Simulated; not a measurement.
Start from ZrN in the rock salt structure (space group Fm-3m, No. 225; a = 4.595 Å; relaxed with 0.1 eV smearing). Axes: x, y, z lie along the cube axes.

Level of theory: PBE (PAW, without spin-orbit coupling).

A first run, uniaxial strain ε_zz = −2.21 %, gives secant values C11 ≈ 600 GPa and C12 ≈ 110 GPa from its stress. A second run applies uniaxial stress, 8 GPa compression along x.

Question: What does linear elasticity predict for Young's modulus in the second run, and what does the run give?

Answer: Linear elasticity: (C11 − C12)(C11 + 2 C12)/(C11 + C12) = 570 GPa. The run gives 540 GPa; any difference comes from nonlinear terms at these strains and numerical noise.

Beyond what the load breaks, stability against distortions was not tested. All final runs are without spin polarisation.
